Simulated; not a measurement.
Consider Cu₃N (space group Pm-3m, No. 221; a = 3.765 Å).

Perturbation: hydrostatic tension (pressure −1 GPa).

Levels (PAW): PBEsol (420 eV, without spin-orbit coupling); r2SCAN (500 eV, scalar-relativistic without spin-orbit coupling).

The geometry is relaxed with PBEsol.

* **PBEsol pressure**: -1.0 GPa
* **PBEsol gap character**: absent
* **PBEsol band gap**: zero

With r2SCAN at the same geometry, the hole mass (degenerate bands, along [100]) comes out as 0.13, 0.13, 1.9 mₑ (at R); the pressure rises by 2.4 GPa to 1.4 GPa; the gap character becomes indirect, R → M (PBEsol: absent); the band gap changes from zero to 0.20 eV.

Single points use the geometry relaxed with PBEsol. Their cutoffs differ, which shifts pressures a little. Load acts through the strain it causes; cell and atoms are relaxed under it. Effective masses come from finite differences of ±0.01 Å⁻¹. No phonon test of stability was made. The final runs are not spin-polarised. Gaps under 0.05 eV, about the width of the smearing, are given as zero. The zero or small gap of Cu3N can change with the level of theory.
